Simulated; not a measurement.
A user runs the unnamed code on Cs₂NaFeI₆ (Fm-3m, 10 atoms in the cell) and asks whether the run is sound. The aim is a self-consistent single point with DFT, PBE, plane waves, default PAW files.

The input file:

Unnamed-code input:
```yaml
# Cs2NaFeI6
crystal:
  lattice:
    - [0.000000, 5.706352, 5.706352]
    - [5.706352, 0.000000, 5.706352]
    - [5.706352, 5.706352, 0.000000]
  atoms:
    - { symbol: Cs, position_ang: [2.853176, 2.853176, 2.853176] }
    - { symbol: Cs, position_ang: [8.559528, 8.559528, 8.559528] }
    - { symbol: Na, position_ang: [5.706352, 5.706352, 5.706352] }
    - { symbol: Fe, position_ang: [0.000000, 0.000000, 0.000000], spin: 4.0 }
    - { symbol: I, position_ang: [2.863447, 5.706352, 5.706352] }
    - { symbol: I, position_ang: [8.549257, 5.706352, 5.706352] }
    - { symbol: I, position_ang: [5.706352, 2.863447, 5.706352] }
    - { symbol: I, position_ang: [5.706352, 8.549257, 5.706352] }
    - { symbol: I, position_ang: [5.706352, 5.706352, 2.863447] }
    - { symbol: I, position_ang: [5.706352, 5.706352, 8.549257] }
basis:
  ecutrho_ratio: 1
kpoints:
  mp_grid:
    grid: [3, 3, 3]
hamiltonian:
  xc: pbe
  pseudopotentials:
    kind: paw
magnetization:
  spin_polarized: true
scf:
  occupations:
    method: fermi_dirac
    width: 0.1
output:
  forces: true
  eigenvalues: true
  stress: true
```

Output, abridged:

```
WARN basis.ecutwfc = 420 eV, the default
WARN basis.ecutrho_ratio = 1 (ecutrho = 420 eV) is below the records' recommended cutoff
   [... lines left out ...]
WARN dft: RAYON_NUM_THREADS=1 ignored (pool sized by the plan → 1); use --threads N
Pseudopotentials: kind: paw
Pseudopotential: Cs, paw, valence charge 9
Pseudopotential: Na, paw, valence charge 9
Pseudopotential: Fe, paw, valence charge 16
Pseudopotential: I, paw, valence charge 17
Crystal: 10 atoms, lattice volume = 371.626 Å³
Basis set: ecut = 420 eV, 7343 PW (Γ), exchange–correlation on 80×80×80 points (8 copies of the dense FFT grid, shifted against one another)
Bands: 90, of which v1, the nominal top of the filled ones, is band 73 counted from 1 (72 counted from 0)
Symmetry: 48 space group operations
Space group: Fm-3m (ITA 225), of the structure as read, at distance tolerance 7.2e-5 Å
Magnetic group: BNS 225.116 (UNI 1618), of the structure as read, at distance tolerance 7.2e-5 Å
k-points: 4 of 27
Initial density: superposition of atomic densities (chi_scale 0.1, normalization cell, long waves kept (reshape's long-wave potential 0.00 eV rms))
Starting moments: Σ|m| = 4 μB on 1 of 10 sites
Initial wavefunctions: pseudopotential atomic-orbital guess
Eigensolver: davidson
Functional: x = pbe(κ = 0.804, μ = 0.2195149727645171), c = pbe(β = 0.06672455060314922)
SCF iter   1: F=—  HF=-62399.157245 eV  |F-HF|=—  |Δ(HF+E_count)|=         —  Δρ=2.89e-2 (↑2.17e-2 ↓2.89e-2)  dr2=1.21e1  dr2_m=1.30e-1  M=3.809 μB ∫|m|=4.416 μB  β_m=0.30  ethr=3.10e-3  ⟨swp⟩=12.8  Hψ=3610  notcnv=0
Mixer restart at iter 1: flushing history
all-band conjugate gradients solve this SCF's bands
preconditioner: auto → Kerker (q_TF=auto, 2.332 Å⁻¹)
   [... lines left out ...]
SCF iter  15: F=—  HF=-62395.582075 eV  |F-HF|=—  |Δ(HF+E_count)|=   3.92e-8  Δρ=2.52e-6 (↑1.45e-6 ↓2.52e-6)  dr2=8.03e-8  dr2_m=2.82e-9  M=4.673 μB ∫|m|=5.331 μB  β_m=1.00  ethr=3.55e-10  ⟨swp⟩=2.0  Hψ=1311  notcnv=0  defer=67
SCF iter  16: F=-62395.582075 eV  HF=-62395.582075 eV  |F-HF|=5.61e-8  |Δ(HF+E_count)|=   2.79e-8  Δρ=3.22e-6 (↑6.61e-7 ↓3.22e-6)  dr2=6.41e-8  dr2_m=6.41e-9  M=4.673 μB ∫|m|=5.331 μB  ethr=5.54e-11  ⟨swp⟩=14.2  Hψ=4226  notcnv=0
SCF 1 converged in 16 iterations: F = -62395.582075 eV  dr2 = 6.41e-8
Magnetization: 4.6730 μB (74.8365 up, 70.1635 down)
Absolute magnetization: 5.3324 μB (∫|ρ↑−ρ↓|, with the PAW one-centre terms)
Spin contamination: 0.0921 ħ² per cell (⟨S²⟩ above its minimum at these occupations)
Per-site moments (μB) at R_I (Å): [(0.0023991023744424104, 1.6644429727666674), (0.0023991023744427183, 1.664442972766667), (0.026560682805922, 1.1726983124999997), (3.6396544943410762, 1.1811718874999997), (0.09872010943542771, 1.1726983124999997), [...]
Free energy (F): -62395.582075 eV
Internal energy: -62395.407118 eV  (E = F + TS)
E sigma→0 (E₀):  -62395.494597 eV
Entropy (-TS):   -0.174956 eV (-17.496 meV/atom)
Fermi energy:    5.622742 eV
--- Forces (eV/Å), atoms counted from 1 ---
   [... lines left out ...]
  P = ⅓ Tr σ = 3.2047 GPa (32.047 kbar)
  The stress holds the Pulay correction, which leaves out the density cutoff's part. Without it, at fixed plane waves, as pw.x and ABINIT print it …
settings of this run that can trade accuracy for cost: basis.ecutrho_ratio < 4. Do not mix this run's numbers with those of runs without the same settings …
```

Is this run sound? If not, what is wrong?

The run is not sound. The fault is a density cutoff or grid that is too coarse. The charge density holds wave vectors up to twice those of the orbitals (four times the energy cutoff), and augmentation charges need more still. To fix it, restore the density cutoff. The run converged in 16 iterations without an error; against the sound input the free energy drops by 145 meV/atom, the pressure goes from 2.16 to 3.20 GPa, the largest force hardly changes (1.129 to 1.136 eV/Å) and the size of the net moment hardly changes (0.46 to 0.47 μB/atom). The full log also holds (shortened here): “WARN basis.ecutrho_ratio = 1 (ecutrho = 420 eV) is below the records' recommended cutoff”. At a fixed set of plane waves, without the program's Pulay estimate, the pressure is 3.14 GPa against 2.14 GPa.

An input that runs soundly differs in these lines (not the only fix; some lines may just follow from the change or write a value another way):
```diff
-basis:
-  ecutrho_ratio: 1
```

With that input, the run converged in 18 iterations: free energy E − TS (on the zero of these files) -62394.1353 eV; pressure 2.16 GPa; largest force (vector length) 1.129 eV/Å; size of the cell's spin moment 4.65 μB (DFT, PBE, plane waves, default PAW files).

On the sound input: the starting cell was generated: these elements placed on a structure prototype, without a prior relaxation; it need not be a known phase or ordering of this composition. Its lattice was rescaled by a random factor within 2.5 % of one. Spin-orbit coupling is off. With one magnetic atom in the cell only a parallel order is possible. Forces in this geometry exceed 1 eV/Å. The unnamed code's pressure includes its estimate of the finite-basis (Pulay) stress.
